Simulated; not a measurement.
Base system: BaS in the rock salt structure (space group Fm-3m, No. 225; a = 6.429 Å). Axes: x, y, z lie along the cube axes.

Level of theory: PBE, PAW, cutoff 420 eV, without spin-orbit coupling.

Before the change:

```
Quantity      Value
--------  ---------
Pressure  -0.1 kbar
Band gap    2.23 eV
```

One thing is altered: tensile biaxial strain of 3.00 % in the plane normal to [001], as in epitaxy on a mismatched substrate; the out-of-plane cell vector and the atoms relax.

Question: Estimate the effect on the pressure.

Answer: The pressure (mean of the normal stresses, compression positive) shrinks by 16.27 kbar to -16.3 kbar.

Question: How does this affect the band gap?

Answer: The band gap drops by 0.03 eV, from 2.23 eV to 2.20 eV.

Question: Estimate the effect on the out-of-plane strain.

Answer: The out-of-plane strain comes out as -1.14 %.

Stability against distortions was not tested.
